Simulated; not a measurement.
Consider ZnO in the wurtzite structure (space group P6_3mc, No. 186; a = 3.279 Å, c = 5.294 Å). Axes: x lies along a and z along c of the hexagonal cell.

Calculations: Kohn–Sham DFT with the PBE functional, run with PAW and 420 eV plane waves, no spin-orbit coupling.

Modification: uniaxial strain ε_xx = +1.80 %, all other strain components held at zero, atoms relaxed at fixed cell.

Q: Predict the stress tensor and what it implies for the stiffness.

A: Stress of the strained cell less that of the base (GPa, compression positive):
```
  -3.32    0.00    0.00
   0.00   -1.83    0.00
   0.00    0.00   -1.58
```

Then −Δσ_ii/ε with ε = 0.0180 gives secant stiffness values (nonlinear terms included at this strain): C11 ≈ 184 GPa, C12 ≈ 102 GPa and C13 ≈ 88 GPa.

Stability against distortions was not tested.
